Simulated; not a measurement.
MoS2 (2H layers), cell Mo32S64, with the crystal as the starting point [in the run: it stayed crystalline; mean temperature 953 K (target 940 K)]; MD at a mean temperature of 953 K and a mean pressure of -0.4 GPa, 1.8 ps sampled (in preparation the cell's angles were held), k-points: Γ only, no spin polarisation or spin-orbit coupling.

Prepared at the same level. On the run's last frame a denser k-mesh moved the forces by 0.031 eV/Å rms, the static pressure by -0.35 GPa and the free energy by -14 meV/atom, which is about how far such values are converged. Warnings of the run: stress scf threshold loose, symmetry auto disabled.

Predict the first peak of g(S-S); Mo-S-Mo angle; Kohn-Sham gap at the supercell's Γ point, along the run; S-Mo-S angle; first peak of g(Mo-Mo) from the program with PBE + D3(BJ).


- first peak of g(S-S) = 3.16 Å, height 4.2
- Mo-S-Mo angle = mean 82°, spread 4°, most frequent near 82°
- Kohn-Sham gap at the supercell's Γ point, along the run = mean 0.80 eV, spread 0.04, from 0.65 to 0.90 eV
- S-Mo-S angle = mean 103°, spread 26°, most frequent near 82°
- first peak of g(Mo-Mo) = 3.17 Å, height 10.5
